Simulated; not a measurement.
# Au, response to strain

Take Au in the fcc (Cu type) structure (space group Fm-3m, No. 225; relaxed with 0.1 eV smearing) as the base.

```
Au
1.0
    0.00000     2.06226     2.06226
    2.06226     0.00000     2.06226
    2.06226     2.06226     0.00000
Au
1
Direct
  0.00000   0.00000   0.00000
```

Cartesian axes are those of the cell as printed.

Strains are applied to the cell and any free atomic positions relax.

The values are results of r2SCAN/PAW, spin-orbit coupling left out, not measurements.

Candidates:
(a) uniaxial strain ε_zz = +0.50 %
(b) uniaxial strain ε_zz = +3.00 %
(c) uniaxial strain ε_zz = +1.50 %
(d) uniaxial strain ε_zz = +2.00 %
(e) uniaxial strain ε_zz = +1.00 %

Notes on the quantities. energy relative to the base: free energy F.

Problem. Order them by energy relative to the base, highest first.

Solution. (b) uniaxial strain ε_zz = +3.00 % (+7.5 meV/atom), (d) uniaxial strain ε_zz = +2.00 % (+3.4 meV/atom), (c) uniaxial strain ε_zz = +1.50 % (+1.9 meV/atom), (e) uniaxial strain ε_zz = +1.00 % (+0.9 meV/atom), (a) uniaxial strain ε_zz = +0.50 % (+0.2 meV/atom)

No phonon test of stability was made.
